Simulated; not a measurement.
The parent structure is BN in the h-BN type structure (space group P6_3/mmc, No. 194; a = 2.5005 Å, c = 6.4112 Å; layered, stacked along the Cartesian z axis). Axes: x lies along a and z along c of the hexagonal cell.

Calculations: PBEsol-D3(BJ), PAW, 420 eV (no SOC).

Base values:

The band gap comes out as 4.08 eV and the gap is indirect, from a point near K to M.

It is then changed as follows: tensile biaxial strain of 3.26 % in the plane normal to [001], as in epitaxy on a mismatched substrate; the out-of-plane cell vector and the atoms relax.

Task: Predict the new in-plane stress.

Result: The mean in-plane stress (compression positive) amounts to -31.5 GPa.

Task: What happens to the band gap?

Result: The band gap decreases by 0.17 eV (4.08 eV → 3.91 eV).

Task: How does this affect the ratio −ε⊥/ε∥?

Result: The ratio −ε⊥/ε∥ is 0.14.

Whether these cells are dynamically stable was not tested.
